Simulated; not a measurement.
```
CELL_PARAMETERS angstrom
      4.10695     0.00000     0.00000
      0.00000     4.10695     0.00000
      0.00000     0.00000    32.37301
ATOMIC_POSITIONS crystal
  Sr 0.00000 0.00000 0.06174
  O  0.50000 0.50000 0.06591
  Sn 0.50000 0.50000 0.12876
  O  0.50000 0.00000 0.13107
  O  0.00000 0.50000 0.13107
  Sr 0.00000 0.00000 0.19143
  O  0.50000 0.50000 0.19270
  Sn 0.50000 0.50000 0.25602
  O  0.50000 0.00000 0.25602
  O  0.00000 0.50000 0.25602
  Sr 0.00000 0.00000 0.32062
  O  0.50000 0.50000 0.31935
  Sn 0.50000 0.50000 0.38328
  O  0.50000 0.00000 0.38098
  O  0.00000 0.50000 0.38098
  Sr 0.00000 0.00000 0.45031
  O  0.50000 0.50000 0.44614
  Sn 0.50000 0.50000 0.51110
  O  0.50000 0.00000 0.50590
  O  0.00000 0.50000 0.50590
  Na 0.00000 0.00000 0.57514
  O  0.50000 0.50000 0.57432
  Ta 0.50000 0.50000 0.63385
  O  0.50000 0.00000 0.63508
  O  0.00000 0.50000 0.63508
  Na 0.00000 0.00000 0.69468
  O  0.50000 0.50000 0.69537
  Ta 0.50000 0.50000 0.75602
  O  0.50000 0.00000 0.75602
  O  0.00000 0.50000 0.75602
  Na 0.00000 0.00000 0.81736
  O  0.50000 0.50000 0.81668
  Ta 0.50000 0.50000 0.87819
  O  0.50000 0.00000 0.87697
  O  0.00000 0.50000 0.87697
  Na 0.00000 0.00000 0.93690
  O  0.50000 0.50000 0.93773
  Sn 0.50000 0.50000 0.00094
  O  0.50000 0.00000 0.00614
  O  0.00000 0.50000 0.00614
```

Calculation: PBE (plane waves to 420 eV, PAW). Spin–orbit coupling is left out; the runs are not spin-polarised. Its k-point mesh 9×9×1, Fermi–Dirac width 0.05 eV.

This cell holds two materials in layers. Name them, and give its gap.

A (001) superlattice of 4 unit cells of SrSnO3 and 4 of NaTaO3 (both in the cubic perovskite type), in-plane lattice that of SrSnO3; the last plane of NaTaO3 is replaced by that of SrSnO3, so both interfaces are alike; the cell holds Sr4O24Sn5Na4Ta3 (SrSnO3 and NaTaO3 held in this type, which need not be the stable form; untilted and non-polar, as the cell's symmetry holds it, where a distortion can lie lower).
The strain of bulk NaTaO3 held on this lattice, in plane and along the normal comes out as +3.27 %, then -0.98 % and the PBE gap of the superlattice by band count comes out as none: with Sn(4+) in the place of one Ta(5+), the cell is one electron short of filled bands, so that it is metallic by its composition, whatever the gaps of the two materials. The band offsets comes out as not given, since the middle of a layer isn't like its bulk (the averaged potential bends, or planes rumple or pair).
